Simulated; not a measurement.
**How the band gap of rock-salt LaN moves with the method**

No measured gap is used here.

All levels are at the same measured cell.

### Question
Put these levels in order of the band gap that they give for rock-salt LaN, smallest first: Hartree–Fock, LDA+SOC, PBE0+SOC.

### Answer
LDA+SOC (0.00 eV), PBE0+SOC (1.32 eV), Hartree–Fock (6.94 eV)

Computed values are for a static lattice. Spin–orbit coupling is included only where a level's name says +SOC; with heavier elements it mostly lowers gaps and can invert bands. A gap of zero means that the bands touch or overlap; how far they overlap is not shown.  Values are at the measured cell. Cutoffs and k meshes differ between the levels. The program's density-functional and Hartree–Fock values are scalar-relativistic unless marked +SOC, with PAW data made under PBE.
